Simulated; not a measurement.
MgSe, response to strain

Start from MgSe in the rock salt structure (space group Fm-3m, No. 225; a = 5.391 Å). Axes: x, y, z lie along the cube axes.

Strains are applied to the cell and any free atomic positions relax; under biaxial strain the out-of-plane vector relaxes too.

Level of theory: plane-wave PAW DFT at the LDA level (unnamed code 420 eV), spin-orbit coupling left out.

Notes on the quantities. energy relative to the base: free energy F.

| biaxial strain, plane normal [111], relaxed out of plane (%) | energy relative to the base (meV/atom) |
|---|---|
| 0 | 0.0 |
| 0.42 | 0.3 |
| 0.83 | ? |
| 1.25 | 2.7 |
| 1.67 | 4.8 |
| 2.08 | 7.4 |
| 2.5 | 10.5 |

### Question
Fit ΔE = Aε² + Bε³ (ε in %) to the rows shown and predict the withheld row.

### Answer
Least squares on the printed values gives A = 1.80 and B = -0.048 meV/atom (largest residual 0.0 meV/atom); this predicts 1.2 meV/atom, and the run gives 1.2 meV/atom, in agreement.

No phonon test of stability was made.
